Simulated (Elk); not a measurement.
Worked example: self-consistent single point of FeAl (P4mm, 2 atoms in the cell) in Elk.

Method of the run: LDA (PW92), all-electron FP-LAPW, Elk's shipped species files, LAPW+lo basis run with Elk 10.2.4. The run is spin-unpolarised; no magnetic state was tried.

```
CELL_PARAMETERS angstrom
      2.91873     0.00000     0.00000
      0.00000     2.91873     0.00000
      0.00000     0.00000     2.91873
ATOMIC_POSITIONS crystal
  Al 0.50000 0.50000 0.51713
  Fe 0.00000 0.00000 0.00000
```

Reference input (self-consistent single point, DFT, LDA (PW92), all-electron FP-LAPW, Elk's shipped species files, LAPW+lo basis): rgkmax = 8; swidth = 0.00367493 Ha; ngridk = 5 5 5; gmaxvr = 16 1/bohr; nxoapwlo = 1; rmtscf = 0.96; maxscl = 100. This run's input differs from it in these lines:

```diff
@@ -17,2 +17,8 @@
   0.00367493
+
+epspot
+  3.7e-16
+
+epsengy
+  3.7e-14
```

Log, with long lists cut:

```
│ Self-consistent loop started │
│ Loop number : 1 │
 total energy                :     -1518.61710629
│ Loop number : 2 │
 total energy                :     -1518.31473397
RMS change in Kohn-Sham potential (target) :   0.1472139710     (  0.3700000000E-15)
Absolute change in total energy (target)   :   0.3023723165     (  0.3700000000E-13)
│ Loop number : 3 │
 total energy                :     -1517.20308363
RMS change in Kohn-Sham potential (target) :   0.1145319790     (  0.3700000000E-15)
Absolute change in total energy (target)   :    1.187243426     (  0.3700000000E-13)
│ Loop number : 4 │
   [... lines left out ...]
Absolute change in total energy (target)   :   0.5193669494E-08 (  0.3700000000E-13)
│ Loop number : 98 │
 total energy                :     -1512.52150911
RMS change in Kohn-Sham potential (target) :   0.8046504227E-09 (  0.3700000000E-15)
Absolute change in total energy (target)   :   0.6001300790E-08 (  0.3700000000E-13)
│ Loop number : 99 │
 total energy                :     -1512.52150912
RMS change in Kohn-Sham potential (target) :   0.7800644649E-09 (  0.3700000000E-15)
Absolute change in total energy (target)   :   0.1045623321E-07 (  0.3700000000E-13)
│ Loop number : 100 │
Reached self-consistent loops maximum

Energies :
 Fermi                       :     0.312477317529
 total energy                :     -1512.52150912

Density of states at Fermi energy :    105.0220988
 (states/Hartree/unit cell)

Estimated indirect band gap :   0.7500312812E-02
 from k-point      5 to k-point      1
Estimated direct band gap   :   0.1539201705E-01
 at k-point      7

Charges :
 core                        :    14.00000000
 valence                     :    25.00000000
 interstitial                :    2.788434207
 muffin-tins (core leakage)
  species :    1 (Al)
   atom    1                 :    11.19088049     (  0.8043941091E-03)
  species :    2 (Fe)
   atom    1                 :    25.02068530     (  0.5080380561E-12)
 total in muffin-tins        :    36.21156579
 total calculated charge     :    38.99047609
 total charge                :    39.00000000
 error                       :   0.9523908023E-02

│ Self-consistent loop stopped │
```

The run ended unconverged after 100 iterations: the targets lie far below the numerical noise of the loop. FeAl is a metal; the "estimated band gaps" in the log are only level spacings on the coarse 5×5×5 k-mesh.

The starting cell has typed, rounded lattice constants, without a prior relaxation at this level. Its lattice was rescaled by up to half a per cent. One atom was moved a little off its site on purpose. Values depend on the basis (sphere radii, cutoffs, local orbitals), which need not be converged.

Cost on one core of a shared machine: roughly 40 s.
